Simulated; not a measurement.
Consider the following.

```
MgS
1.0
    0.01441     2.61242     2.61242
    2.61242     0.01441     2.61242
    2.61242     2.61242     0.01441
Mg S
1 1
Direct
  0.00000   0.00000   0.00000
  0.50000   0.50000   0.50000
```

All values below come from r2SCAN with spin-orbit coupling, rigid bands (plane waves, PAW). Condition of this run: uniaxial stress along [111] of -1 GPa (compression positive) (the target of the relaxation). Geometry: cell and atoms relaxed with r2SCAN, then loaded as said.

Task: Predict the electron conductivity mass at 300 K from the diagonal element σ_xx (n e² τ/σ_xx, x along a cubic axis).

Result: 0.37 mₑ.

Task: Predict the hole conductivity mass at 300 K from the same element (n e² τ/σ_xx), and say whether holes are heavier along [111] or across it.

Result: 1.14 mₑ from σ_xx. The stress makes the mass differ by direction: holes are heavier along [111] than across it.

Task: And the band gap?

Result: 3.40 eV at this level; semilocal functionals usually fall short of the measured gap.

Rigid bands, one relaxation time for all states, no polarons.
